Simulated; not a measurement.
```xyz
4
Lattice="3.7692 0.0000 0.0000 -1.8846 3.2643 0.0000 0.0000 0.0000 12.1124" Properties=species:S:1:pos:R:3 pbc="T T T"
La     0.0000     0.0000     0.0000
La     0.0000     4.3523     3.0281
La     0.0000     2.1762     6.0562
La     0.0000     4.3523     9.0843
```

The numbers are results of PBE (plane waves to 420 eV, PAW), not measurements. Spin–orbit coupling is left out. Its k-point mesh 27×27×12, Fermi–Dirac width 0.1 eV.

Question: Which polytype is this, and how does it compare with the cubic form?

Answer: La 4H (hchc), stacking ACBC, hexagonality 50 %, space group P6_3/mmc (double hcp, the form that lanthanum takes at room temperature); -4 meV/atom against 3C, layer spacing over a = 0.8034 (ideal 0.8165).
